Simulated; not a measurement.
Here is the system:

```yaml
crystal:
  lattice:
    - [4.38573, 0.00000, 0.00000]
    - [0.00000, 4.38573, 0.00000]
    - [0.00000, 0.00000, 4.38573]
  atoms:
    - { symbol: Co, position: [0.85430, 0.64570, 0.35430] }
    - { symbol: Co, position: [0.64570, 0.35430, 0.85430] }
    - { symbol: Co, position: [0.35430, 0.85430, 0.64570] }
    - { symbol: Co, position: [0.14570, 0.14570, 0.14570] }
    - { symbol: Si, position: [0.15669, 0.34331, 0.65669] }
    - { symbol: Si, position: [0.34331, 0.65669, 0.15669] }
    - { symbol: Si, position: [0.65669, 0.15669, 0.34331] }
    - { symbol: Si, position: [0.84331, 0.84331, 0.84331] }
```

Level of theory: r2SCAN, rigid bands (plane waves, PAW, scalar-relativistic). Condition of this run: functional r2SCAN on the same cell. Geometry: cell and atoms relaxed with PBEsol.

Task: Is this a good metal at this level?

Result: No. No gap is resolved, and few carriers conduct, as in a semimetal or a zero-gap semiconductor. N(E_F) = 1.12 states/eV a cell at 300 K and the Drude plasma energy along the best axis is 0.88 eV, against 9 to 13 eV for Cu, Ag and Al at such levels.

Spin-orbit coupling is left out; it can open or close a small gap.

Treated as nonmagnetic (a ferromagnetic start lost its moment, other orders weren't tried): CoSi (P2_13).
